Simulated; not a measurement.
Starting structure for Ti on the 1x1 (111) surface of fcc Ni, ferromagnetic, one in a 2x2 cell, started at the site 'hollow Ni-Ni-Ni over Ni at depth 4.0 Å'.

```
CELL_PARAMETERS angstrom
      4.97715     0.00000     0.00000
     -2.48857     4.31034     0.00000
      0.00000     0.00000    25.50000
ATOMIC_POSITIONS crystal
  Ni 0.16667 0.33333 0.38155
  Ni 0.16667 0.83333 0.38155
  Ni 0.66667 0.33333 0.38155
  Ni 0.66667 0.83333 0.38155
  Ni 0.33333 0.16667 0.46024
  Ni 0.33333 0.66667 0.46024
  Ni 0.83333 0.16667 0.46024
  Ni 0.83333 0.66667 0.46024
  Ni 0.00000 0.00000 0.53976
  Ni 0.00000 0.50000 0.53976
  Ni 0.50000 0.00000 0.53976
  Ni 0.50000 0.50000 0.53976
  Ni 0.16667 0.33333 0.61845
  Ni 0.16667 0.83333 0.61845
  Ni 0.66667 0.33333 0.61845
  Ni 0.66667 0.83333 0.61845
  Ti 0.33333 0.16667 0.71806
```

Method: PBE (plane waves to 420 eV, PAW).

Slab: 17 atoms, 6.0 Å thick at the start under the adsorbate (thin: gaps and levels are the slab's own); k 7x7x1, smearing 0.1 eV, dipole-corrected; 8 atoms held, the rest relaxed; held to the start's symmetry, so lower structures may exist; spin-polarised, no spin-orbit, no U, no dispersion correction. Held atoms (counted from 1): 1, 2, 3, 4, 5, 6, 7, 8.

Q: Which atoms move most when this structure relaxes, how far, and what energy is gained?

A: the energy falls by 1.96 eV. The run ends with a moment of 7.8 μB a cell. At the end Ti is bonded to 3 Ni, at 2.20 Å (the next Ni are at 3.22 Å). In PBE this state lies 0.09 eV over the lowest of the starts that converged ('hollow Ni-Ni-Ni over Ni at depth 2.0 Å'). Moves over a fifth of the largest (Å, atoms counted from 1):

```json
[
 {"atom": "Ti17", "Δx": "0.00", "Δy": "0.00", "Δz": "-0.88"},
 {"atom": "Ni16", "Δx": "0.00", "Δy": "0.00", "Δz": "0.21"}
]
```

Path of the relaxation:

```csv
step,E − E_final (eV),largest force component (eV/Å)
1,1.964,2.432
2,1.414,2.541
3,0.835,2.487
4,0.310,1.980
6,0.014,0.250
7,0.003,0.107
8,0.000,0.042
9,0.000,0.006
```
